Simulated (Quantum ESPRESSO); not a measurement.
Quantum ESPRESSO run on HfTiW4 (F-43m, 6 atoms in the cell): self-consistent single point.

Level of theory: PBEsol, PseudoDojo standard norm-conserving (PBESOL) pseudopotentials (plane waves; Quantum ESPRESSO).

```yaml
crystal:
  lattice:
    - [0.00000, 3.78080, 3.78080]
    - [3.78080, 0.00000, 3.78080]
    - [3.78080, 3.78080, 0.00000]
  atoms:
    - { symbol: Hf, position: [0.75000, 0.75000, 0.75000] }
    - { symbol: Ti, position: [0.00000, 0.00000, 0.00000] }
    - { symbol: W, position: [0.37496, 0.37496, 0.37496] }
    - { symbol: W, position: [0.87512, 0.37496, 0.37496] }
    - { symbol: W, position: [0.37496, 0.37496, 0.87512] }
    - { symbol: W, position: [0.37496, 0.87512, 0.37496] }
```

Reference input (self-consistent single point, DFT, PBEsol, plane waves, PseudoDojo standard norm-conserving (PBESOL) pseudopotentials): ecutwfc = 85 Ry; occupations = smearing; smearing = marzari-vanderbilt; degauss = 0.0073499 Ry; potentials = {Hf: Hf.upf, Ti: Ti.upf, W: W.upf}; K_POINTS = automatic 4 4 4 1 1 1; conv_thr = 1e-10 Ry; mixing_beta = 0.7. This run's input differs from it in these lines:

```diff
@@ -16,3 +16,3 @@
     smearing = 'marzari-vanderbilt'
-    degauss = 0.0073499
+    degauss = 0.000734986
 /
```

Log, with long lists cut:

```
     Self-consistent Calculation

     iteration #  1     ecut=    85.00 Ry     beta= 0.70

---- Real-time Memory Report at c_bands before calling an iterative solver
           184 MiB given to the printing process from OS
           148 MiB allocation reported by mallinfo(arena+hblkhd)
------------------

     Threshold (ethr) on eigenvalues was too large:
     Diagonalizing with lowered threshold

---- Real-time Memory Report at c_bands before calling an iterative solver
           207 MiB given to the printing process from OS
           159 MiB allocation reported by mallinfo(arena+hblkhd)
------------------

   [... lines left out ...]
           231 MiB given to the printing process from OS
           205 MiB allocation reported by mallinfo(arena+hblkhd)
------------------

     WARNING: integrated charge=    80.00133093, expected=    80.00000000

     total energy              =    -838.03131262 Ry
     estimated scf accuracy    <          3.4E-10 Ry

     iteration # 15     ecut=    85.00 Ry     beta= 0.70

---- Real-time Memory Report at c_bands before calling an iterative solver
           231 MiB given to the printing process from OS
           205 MiB allocation reported by mallinfo(arena+hblkhd)
------------------
     End of self-consistent calculation

     the Fermi energy is    17.5220 ev

     WARNING: integrated charge=    80.00132697, expected=    80.00000000

!    total energy              =    -838.03131890 Ry
     estimated scf accuracy    <          4.6E-11 Ry
     smearing contrib. (-TS)   =       0.00000077 Ry
     internal energy E=F+TS    =    -838.03131966 Ry

     convergence has been achieved in  15 iterations

     Forces acting on atoms (cartesian axes, Ry/au):

     atom    1 type  1   force =    -0.00000000    0.00000000   -0.00000000
     atom    2 type  2   force =     0.00000000    0.00000000    0.00000000
     atom    3 type  3   force =    -0.00027130   -0.00027130   -0.00027130
     atom    4 type  3   force =    -0.00027130    0.00027130    0.00027130
   [... lines left out ...]

     Total force =     0.000940     Total SCF correction =     0.000002

          total   stress  (Ry/bohr**3)                   (kbar)     P=      -74.90
  -0.00050919   0.00000000   0.00000000          -74.90        0.00        0.00
   0.00000000  -0.00050919  -0.00000000            0.00      -74.90       -0.00
  -0.00000000  -0.00000000  -0.00050919           -0.00       -0.00      -74.90

   JOB DONE.
```

The run converged in 15 iterations. Against the reference run the free energy rises by 3.5 meV/atom, the pressure moves little (-7.51 to -7.49 GPa) and the largest force stays at 0.012 eV/Å. The energy rise is no true effect of the smearing: with so narrow a width on this coarse k-mesh the Fermi level isn't placed exactly, and the run ends with 80.0013 electrons instead of 80. At a Fermi energy of 17.5 eV, that small surplus is enough to raise the energy by about this much. A denser k-mesh or the wider smearing is needed to compare energies. The full log also holds: “WARNING: integrated charge=    80.00062680, expected=    80.00000000”. The full log also holds: “WARNING: integrated charge=    80.00080484, expected=    80.00000000”.

The starting cell comes from a database of computed structures (which also holds hypothetical and non-ambient phases and stackings), without a prior relaxation at this level. Spin polarisation is off. With a pressure of about -7 GPa the cell is away from its equilibrium volume at this level.

Cost on one core of a shared machine: roughly 2 min.
